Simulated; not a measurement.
The reference is CdGa2Se4 (space group I-4, No. 82; a = 5.7263 Å, c = 10.7810 Å). Axes: x, y, z lie along a, b, c of the conventional cell.

Computed with Kohn–Sham DFT with the PBEsol functional, run with PAW and 420 eV plane waves, scalar-relativistic without spin-orbit coupling.

One thing is altered: uniaxial strain ε_xx = −2.25 %, all other strain components held at zero; the atoms relax in the strained cell.

### Question
Predict the stress tensor and what it implies for the stiffness.

### Answer
Stress of the strained cell less that of the base (GPa, compression positive):
```
   1.26    0.01    0.00
   0.01    0.56    0.00
   0.00    0.00    0.76
```

Then −Δσ_ii/ε with ε = -0.0225 gives secant stiffness values (nonlinear terms included at this strain): C11 ≈ 56 GPa, C12 ≈ 25 GPa and C13 ≈ 34 GPa.

No phonon test of stability was made.
